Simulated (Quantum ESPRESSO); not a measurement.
Output of a Quantum ESPRESSO run (abridged):

```
     Message from routine setup:
     using ibrav=0 with symmetry is DISCOURAGED, use correct ibrav instead
     G-vector sticks info
     --------------------
     sticks:   dense  smooth     PW     G-vecs:    dense   smooth      PW
     Sum        7299    7299   1933               328949   328949   45247

     bravais-lattice index     =            0
     lattice parameter (alat)  =      17.4722  a.u.
     unit-cell volume          =    3750.7236 (a.u.)^3
     number of atoms/cell      =           16
     number of atomic types    =            3
     number of electrons       =       202.00
     number of Kohn-Sham states=          121
     kinetic-energy cutoff     =      75.0000  Ry
     charge density cutoff     =     300.0000  Ry
     scf convergence threshold =      1.0E-10
     mixing beta               =       0.3000
     number of iterations used =            8  plain     mixing
     Exchange-correlation= SLA  PW   NOGX NOGC
                           (   1   4   0   0   0   0   0)

     crystal axes: (cart. coord. in units of alat)
               a(1) = (  -0.497259   0.497259   0.710962 )
               a(2) = (   0.497259  -0.497259   0.710962 )
               a(3) = (   0.497259   0.497259  -0.710962 )

     reciprocal axes: (cart. coord. in units 2 pi/alat)
               b(1) = (  0.000000  1.005512  0.703272 )
               b(2) = (  1.005512  0.000000  0.703272 )
               b(3) = (  1.005512  1.005512  0.000000 )

     ./Sr.upf
     Pseudo is Norm-conserving + core correction, Zval = 10.0
     Using radial grid of 1812 points,  6 beta functions with:

     ./Sn.upf
     Pseudo is Norm-conserving + core correction, Zval = 14.0
     Using radial grid of 1608 points,  6 beta functions with:

     ./Bi.upf
     Pseudo is Norm-conserving + core correction, Zval = 15.0
     Using radial grid of 1456 points,  8 beta functions with:

     atomic species   valence    mass     pseudopotential
   [... lines left out ...]
        11        Sn     tau(  11) = (  -0.1431807   0.3540782   0.2740048  )
        12        Sn     tau(  12) = (   0.6404397   0.1431807   0.4369573  )
        13        Sn     tau(  13) = (   0.6404397  -0.1431807   0.2740048  )
        14        Sn     tau(  14) = (  -0.1431807   0.6404397   0.4369573  )
        15        Bi     tau(  15) = (   0.0000000   0.0000000   0.0000000  )
        16        Bi     tau(  16) = (   0.0000000   0.0000000   0.7109620  )

     number of k points=     6  Gaussian smearing, width (Ry)=  0.0073
                       cart. coord. in units 2pi/alat
        k(    1) = (   0.0000000   0.0000000   0.0000000), wk =   0.0740741
        k(    2) = (   0.3351708   0.3351708   0.0000000), wk =   0.2962963
        k(    3) = (   0.3351708   0.0000000   0.2344241), wk =   0.5925926
        k(    4) = (   0.6703415   0.3351708   0.2344241), wk =   0.5925926
        k(    5) = (  -0.0000000  -0.0000000   0.4688483), wk =   0.1481481
        k(    6) = (  -0.0000000   0.6703415  -0.0000000), wk =   0.2962963

     Dense  grid:   328949 G-vectors     FFT dimensions: ( 100, 100, 100)

     Initial potential from superposition of free atoms

     starting charge     201.9462, renormalised to     202.0000
     Self-consistent Calculation

     iteration #  1     ecut=    75.00 Ry     beta= 0.30
     Davidson diagonalization with overlap
     ethr =  1.00E-02,  avg # of iterations =  7.2

     Threshold (ethr) on eigenvalues was too large:
     Diagonalizing with lowered threshold

     Davidson diagonalization with overlap
     ethr =  1.48E-04,  avg # of iterations =  9.8

     total energy              =   -1995.89970769 Ry
     estimated scf accuracy    <       0.24831503 Ry

     iteration #  2     ecut=    75.00 Ry     beta= 0.30
     Davidson diagonalization with overlap
     ethr =  1.23E-04,  avg # of iterations =  2.5

     total energy              =   -1995.92646287 Ry
     estimated scf accuracy    <       0.05281055 Ry

     iteration #  3     ecut=    75.00 Ry     beta= 0.30
     Davidson diagonalization with overlap
     ethr =  2.61E-05,  avg # of iterations =  9.8

     total energy              =   -1995.92779768 Ry
     estimated scf accuracy    <       0.01675455 Ry

   [... 9 blocks of this kind left out ...]

     iteration # 13     ecut=    75.00 Ry     beta= 0.30
     Davidson diagonalization with overlap
     ethr =  2.01E-13,  avg # of iterations =  4.0

     total energy              =   -1995.92968195 Ry
     estimated scf accuracy    <          1.3E-10 Ry

     iteration # 14     ecut=    75.00 Ry     beta= 0.30
     Davidson diagonalization with overlap
     ethr =  1.00E-13,  avg # of iterations =  2.0
     End of self-consistent calculation

          k = 0.0000 0.0000 0.0000 ( 41095 PWs)   bands (ev):

   -27.6970 -27.6954 -27.6934 -27.6934 -27.3966 -27.3963 -13.6430 -13.6295
   -13.5994 -13.5928 -13.5841 -13.5841 -13.5836 -13.5836 -13.5620 -13.5617
   -13.1266 -13.1240 -13.1097 -13.1097 -13.1085 -13.0966 -13.0845 -13.0845
   -13.0774 -13.0749 -13.0299 -13.0299 -13.0265 -13.0223 -13.0206 -13.0206
   -12.9926 -12.9926 -12.9904 -12.9891 -12.9837 -12.9815 -12.9815 -12.9774
   -12.9545 -12.9545 -12.9515 -12.9507 -12.9432 -12.9394 -12.9394 -12.9300
   -12.9203 -12.9203 -12.9197 -12.9075 -12.8815 -12.8815 -12.8650 -12.8639
    -9.7796  -9.7549  -9.7444  -9.7323  -9.7321  -9.7321  -9.7142  -9.7142
    -9.7033  -9.6706  -9.6706  -9.6374  -9.4755  -9.4755  -9.4723  -9.4723
    -9.4319  -9.4126  -2.0448  -1.6774  -1.0711  -0.2136   0.6225   0.6225
     1.6079   2.0255   2.0255   3.1828   4.6731   5.0469   5.0469   5.1752
     5.2110   6.5660   6.7335   6.7476   6.9460   6.9460   7.2075   7.2075
     7.2612   7.4287   7.7564   7.7564   7.8207   7.8207   8.3774   9.0173
     9.1756   9.6376   9.8084   9.9396   9.9396  10.0478  10.0478  10.0707
    10.0763  10.0763  10.7811  10.8310  10.8377  11.1875  11.1875  11.2537
    11.5269

          k = 0.3352 0.3352 0.0000 ( 41174 PWs)   bands (ev):

   -27.6964 -27.6960 -27.6935 -27.6934 -27.3966 -27.3963 -13.6423 -13.6304
   -13.5969 -13.5952 -13.5841 -13.5840 -13.5837 -13.5836 -13.5619 -13.5618
   -13.1259 -13.1254 -13.1126 -13.1115 -13.1007 -13.0981 -13.0950 -13.0830
   -13.0773 -13.0530 -13.0426 -13.0368 -13.0227 -13.0157 -13.0150 -13.0114
   -13.0113 -12.9992 -12.9975 -12.9922 -12.9809 -12.9746 -12.9743 -12.9631
   -12.9602 -12.9595 -12.9542 -12.9495 -12.9473 -12.9433 -12.9395 -12.9365
   -12.9209 -12.9189 -12.9122 -12.9011 -12.8861 -12.8808 -12.8646 -12.8640
    -9.7722  -9.7660  -9.7402  -9.7386  -9.7306  -9.7288  -9.7166  -9.7085
    -9.6839  -9.6702  -9.6697  -9.6539  -9.4774  -9.4752  -9.4736  -9.4722
    -9.4327  -9.4166  -1.9417  -1.7292  -0.8646  -0.5816   0.4860   0.6912
     1.5711   2.0501   2.2928   2.8804   4.6566   5.4281   5.5498   5.7399
   [... lines left out ...]
     the Fermi energy is     7.9030 ev
!    total energy              =   -1995.92968195 Ry
   [... lines left out ...]
     atom    4 type  1   force =    -0.00405197   -0.00405197    0.00000000
     atom    5 type  1   force =    -0.00405197    0.00405197   -0.00000000
     atom    6 type  1   force =     0.00405197   -0.00405197    0.00000000
     atom    7 type  2   force =    -0.00255119   -0.00255119    0.00414588
     atom    8 type  2   force =     0.00255119    0.00255119   -0.00414588
     atom    9 type  2   force =     0.00255119   -0.00255119    0.00414588
     atom   10 type  2   force =    -0.00255119    0.00255119   -0.00414588
     atom   11 type  2   force =     0.00255119    0.00255119    0.00414588
     atom   12 type  2   force =    -0.00255119   -0.00255119   -0.00414588
     atom   13 type  2   force =    -0.00255119    0.00255119    0.00414588
     atom   14 type  2   force =     0.00255119   -0.00255119   -0.00414588
     atom   15 type  3   force =     0.00000000   -0.00000000    0.00000000
     atom   16 type  3   force =     0.00000000   -0.00000000   -0.00000000

     Total force =     0.019313     Total SCF correction =     0.000002

          total   stress  (Ry/bohr**3)                   (kbar)     P=      -44.68
  -0.00031270   0.00000000   0.00000000          -46.00        0.00        0.00
   0.00000000  -0.00031270   0.00000000            0.00      -46.00        0.00
   0.00000000   0.00000000  -0.00028586            0.00        0.00      -42.05

   JOB DONE.
```

### Question
Write an input that gives this output.

### Answer
Other spellings and defaults could give the same log, and not every line can be read from it. The input that was run (DFT, LDA (PW92), plane waves, PseudoDojo standard norm-conserving (LDA) pseudopotentials):

```fortran
&CONTROL
 calculation = 'scf'
 prefix = 'scf'
 outdir = './work'
 pseudo_dir = './'
 tprnfor = .true.
 tstress = .true.
/
&SYSTEM
 ibrav = 0
 celldm(1) = 17.4722083093
 nat = 16
 ntyp = 3
 ecutwfc = 75
 occupations = 'smearing'
 smearing = 'gauss'
 degauss = 0.0073499
/
&ELECTRONS
 conv_thr = 1.0d-10
 mixing_beta = 0.3
/
ATOMIC_SPECIES
Sr    87.6200  Sr.upf
Sn   118.7100  Sn.upf
Bi   208.9804  Bi.upf
CELL_PARAMETERS {alat}
  -0.4972589747     0.4972589747     0.7109620413
   0.4972589747    -0.4972589747     0.7109620413
   0.4972589747     0.4972589747    -0.7109620413
ATOMIC_POSITIONS {angstrom}
Sr    0.0000000000    0.0000000000    3.2867400000
Sr    0.0000000000    0.0000000000    9.8602200000
Sr    6.0975263290    1.4999223290    0.0000000000
Sr   -1.4999223290    3.0976816710    6.5734800000
Sr    3.0976816710    1.4999223290    6.5734800000
Sr    1.4999223290    3.0976816710    0.0000000000
Sn    1.3238340958    5.9214380958    2.5334191920
Sn    3.2737699042   -1.3238340958    4.0400608080
Sn    3.2737699042    1.3238340958    2.5334191920
Sn    1.3238340958    3.2737699042    4.0400608080
Sn   -1.3238340958    3.2737699042    2.5334191920
Sn    5.9214380958    1.3238340958    4.0400608080
Sn    5.9214380958   -1.3238340958    2.5334191920
Sn   -1.3238340958    5.9214380958    4.0400608080
Bi    0.0000000000    0.0000000000    0.0000000000
Bi    0.0000000000    0.0000000000    6.5734800000
K_POINTS {automatic}
3 3 3  0 0 0
```

The starting cell comes from a database of computed structures (which also holds hypothetical and non-ambient phases and stackings), without a prior relaxation at this level. Its lattice was rescaled by a random factor within 2.5 % of one. With a pressure of about -4 GPa the cell is away from its equilibrium volume at this level.
